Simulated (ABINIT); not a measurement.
Troubleshooting ABINIT: a failed run on TcSe2 (P1, 3 atoms in the cell). The aim is a self-consistent single point with DFT, LDA (PW92), plane waves, norm-conserving pseudopotentials (PseudoDojo nc-sr-04 LDA standard).

Cell that was meant: a = 4.2309 Å, b = 4.2309 Å, c = 4.2309 Å, α = 60.00°, β = 60.00°, γ = 60.00°.

Part of the input:

```
ngkpt 4 4 4
nshiftk 1
shiftk 0 0 0
nstep 2
tolvrs 1.0e-12
prtwf 0
prtden 0
```

The program printed (abridged):

```
--- !BeginCycle
solver: {iscf: 7, nstep: 2, nline: 4, wfoptalg: 0, }
tolerances: {tolvrs: 1.00E-12, }
...

     iter   Etot(hartree)      deltaE(h)  residm     vres2
 ETOT  1  -326.88342103790    -3.269E+02 1.424E+00 8.445E+02
 ETOT  2  -326.85647631936     2.694E-02 4.960E-02 3.345E+03

 Cartesian components of stress tensor (hartree/bohr^3)
  sigma(1 1)=  2.70533717E-03  sigma(3 2)=  1.52473041E-04
  sigma(2 2)=  2.76885493E-03  sigma(3 1)=  1.97711481E-05
  sigma(3 3)=  2.68884110E-03  sigma(2 1)= -1.56020416E-04
 scprqt:  WARNING -
  nstep=    2 was not enough SCF cycles to converge;
  potential residual=  3.345E+03 exceeds tolvrs=  1.000E-12

 ----iterations are completed or convergence reached----

 reduced coordinates (array xred) for    3 atoms
       0.993738000000      0.998687000000      0.020598000000
   [... lines left out ...]
 Fermi (or HOMO) energy (hartree) =   0.39116   Average Vxc (hartree)=  -0.46140
   [... lines left out ...]

--- !EnergyTerms
kinetic             :  1.81422818833427E+02
hartree             :  7.64780409489021E+01
xc                  : -6.10473805038345E+01
Ewald energy        : -2.07868418633237E+02
psp_core            :  9.42682376479661E+00
local_psp           : -2.33426717744457E+02
non_local_psp       : -9.18411242049560E+01
internal            : -3.26855957539358E+02
'-kT*entropy'       : -5.18779999519407E-04
total_energy        : -3.26856476319358E+02
total_energy_eV     : -8.89421704425304E+03
band_energy         : -3.61372565852868E+01
...

-Cartesian components of stress tensor (GPa)         [Pressure= -8.0055E+01 GPa]
- sigma(1 1)=  7.95937541E+01  sigma(3 2)=  4.48591099E+00
- sigma(2 2)=  8.14625108E+01  sigma(3 1)=  5.81687161E-01
- sigma(3 3)=  7.91084230E+01  sigma(2 1)= -4.59027836E+00

 Calculation completed.
```

**Question.** Find the mistake and give the fix.

**Answer.** The fault is an iteration limit that is too low. The loop is cut before its threshold is met, so whatever is printed at the end is not self-consistent. To fix it, raise the limit, or leave it to the default. The run ended unconverged after 2 iterations.

The sound input it was made from differs as follows (other fixes are possible):
```diff
-nstep 2
+nstep 100
```

With that input, the run converged in 13 iterations: free energy E − TS -8906.32 eV; Fermi level (on the code's own zero) 9.48 eV; pressure -0.28 GPa; largest force (vector length) 1.299 eV/Å (DFT, LDA (PW92), plane waves, norm-conserving pseudopotentials (PseudoDojo nc-sr-04 LDA standard)).

On the sound input: the starting cell was generated: these elements placed on a structure prototype, without a prior relaxation; it need not be a known phase or ordering of this composition. Its atoms were displaced at random from the sites of space group no. 225. Spin polarisation is off; with an odd number of electrons in the cell that forces a metal, and a magnetic state may lie lower. Forces in this geometry exceed 1 eV/Å. Without a gap this mesh is coarse (it stands for a supercell whose shortest vector is 17 Å).
